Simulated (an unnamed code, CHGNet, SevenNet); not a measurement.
## SiTe2 (P-3m1, No. 164, 3 atoms in the cell; start mp-2755): properties by level of theory

| level (code) | lattice parameter a (Å) | c axis length (Å) |
|---|---|---|
| CHGNet 0.3.0 | 3.896 | 6.629 |
| SevenNet-0 | … | 7.862 |
| SevenNet-l3i5 | 3.801 | 7.692 |
| PBEsol (unnamed code) | … | 6.678 |

### Question
Fill in the missing entries.

### Answer

- SevenNet-0, lattice parameter a (Å): 3.816
- PBEsol (unnamed code), lattice parameter a (Å): 3.744

Caveats: SiTe2 is layered here, and the long c axes come from a wider gap between the layers, not from another structure; the training data are PBE without dispersion, which binds layers too weakly (SevenNet-0, SevenNet-l3i5); the relaxation could not lower the start's symmetry, so the cell can be a saddle point above a distorted one (CHGNet 0.3.0, SevenNet-0, SevenNet-l3i5, PBEsol). The unnamed code's density-functional and Hartree–Fock values are scalar-relativistic unless marked +SOC, with PAW data made under PBE.

The computed numbers hold no vibrational or temperature effects.

A start named mp-… is a Materials Project structure, which need not be a measured phase.
